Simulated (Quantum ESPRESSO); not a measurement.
# Variants of one calculation on GeO₂ (P3_121, 9 atoms in the cell)

```
GeO2
1.0
    4.95354     0.00000     0.00000
   -2.47677     4.28989     0.00000
    0.00000     0.00000     5.63678
Ge O
3 6
Direct
  0.55065   0.55065   0.00000
  0.44935   0.00000   0.33333
  0.00000   0.44935   0.66667
  0.30465   0.39560   0.75600
  0.60440   0.90905   0.08933
  0.09095   0.69535   0.42267
  0.39560   0.30465   0.24400
  0.90905   0.60440   0.91067
  0.69535   0.09095   0.57733
```

Base run A: Quantum ESPRESSO with PBE, GBRV 1.5 ultrasoft (PBE) pseudopotentials, self-consistent single point.

Its settings: ecutwfc = 50 Ry; ecutrho = 250 Ry; occupations = smearing; smearing = gauss; degauss = 0.00147 Ry; potentials = {Ge: ge_pbe_v1.4.uspp.F.UPF, O: o_pbe_v1.2.uspp.F.UPF}; K_POINTS = automatic 5 5 4 0 0 0; conv_thr = 1e-10 Ry.

The starting cell comes from a database of computed structures (which also holds hypothetical and non-ambient phases and stackings), without a prior relaxation at this level. Its lattice was rescaled by a random factor within 2.5 % of one. In the base run, with a pressure of about 9 GPa the cell is away from its equilibrium volume at this level.

ΔF is the free energy per atom less that of run A. A dash stands where there is no value to compare (another energy zero or no entropy term, no result, no spin, no clean gap, or a mesh too coarse for one). Absolute energies have different zeros for different potentials, functionals, Hubbard and dispersion terms and are not compared across them.

Run A gave: pressure (GPa) 9.34; largest force (eV/Å) 0.653; gap on the mesh (eV) 3.738; k-points 17.

Runs:
- B: nbnd: default → 47
- C: nosym: default → true
- D: conv_thr: 1e-10 Ry → 0.0073 Ry
- E: K_POINTS: automatic 5 5 4 0 0 0 → automatic 4 4 3 1 1 1
- F: ecutrho: 250 Ry → 300 Ry
- G: mixing_beta: default → 0.1
- H: input_dft: default → wc [Wu-Cohen GGA]
- I: diagonalization: default → rmm-davidson

**Question.** What does run E change against A?

**Answer.** The free energy stays essentially unchanged (within 1 meV/atom), the pressure stays at 9.34 GPa, the largest force stays at 0.653 eV/Å and the gap on the mesh goes from 3.738 to 4.294 eV.

**Question.** What does run H change against A?

**Answer.** The pressure goes from 9.34 to 5.72 GPa, the largest force goes from 0.653 to 0.504 eV/Å and the gap on the mesh goes from 3.738 to 3.618 eV.

| run | ΔF (meV/atom) | pressure (GPa) | largest force (eV/Å) | gap on the mesh (eV) | k-points |
|---|---|---|---|---|---|
| A | 0.00 | 9.34 | 0.653 | 3.738 | 17 |
| B | 0.00 | 9.34 | 0.653 | 3.738 | 17 |
| C | 0.00 | 9.34 | 0.653 | 3.738 | 51 |
| D | 5.0 | 12.81 | 0.634 | 3.815 | 17 |
| E | -0.03 | 9.34 | 0.653 | 4.294 | 16 |
| F | 0.11 | 9.33 | 0.653 | 3.738 | 17 |
| G | 0.00 | 9.34 | 0.653 | 3.738 | 17 |
| H | – | 5.72 | 0.504 | 3.618 | 17 |
| I | 0.00 | 9.34 | 0.653 | 3.738 | 17 |
